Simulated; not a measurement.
What uniaxial strain ε_zz = −3.00 % does to GaSb

Take GaSb in the zinc blende structure (space group F-43m, No. 216; a = 6.111 Å) as the base. Axes: x, y, z lie along the cube axes.

The change: the cell is compressed by 3.00 % along z with no lateral relaxation, atoms relaxed at fixed cell.

Method: PBEsol, no spin-orbit coupling. k-mesh 13×13×13 (Γ-centred); smearing 0.05 eV (Fermi–Dirac).

The volume per atom decreases by 0.856 Å³ to 27.68 Å³ and the space group goes from F-43m (No. 216) to I-4m2 (No. 119). The shortest interatomic distance decreases by 0.026 Å (2.646 Å → 2.620 Å) and the energy rises by 6.6 meV/atom. The pressure (mean of the normal stresses, compression positive) goes from zero to 1.7 GPa and the band gap changes from zero to 0.10 eV. The gap character is direct at Γ and the valence-band top at Γ (three highest levels, from the VBM) is 0.00, -0.17, -0.17 eV. The stress (xx, yy, zz, yz, xz, xy; compression positive) amounts to (1.2, 1.2, 2.5, 0.0, 0.0, 0.0) GPa (rough).

Final structure:

```yaml
crystal:
  lattice:
    - [0.00000, 3.05573, 2.96406]
    - [3.05573, 0.00000, 2.96406]
    - [3.05573, 3.05573, 0.00000]
  atoms:
    - { symbol: Ga, position: [0.00000, 0.00000, 0.00000] }
    - { symbol: Sb, position: [0.25000, 0.25000, 0.25000] }
```

Without a gap, meshes like the base's 13×13×13 leave anisotropic stresses uncertain by several tenths of a GPa, and small strain energies with them. Spin-orbit coupling, missing from the scalar runs, can matter with Sb. Stability against distortions was not tested. All final runs are without spin polarisation. The zero or small gap of GaSb can change with the level of theory. k-point labels follow each cell's own Brillouin zone.
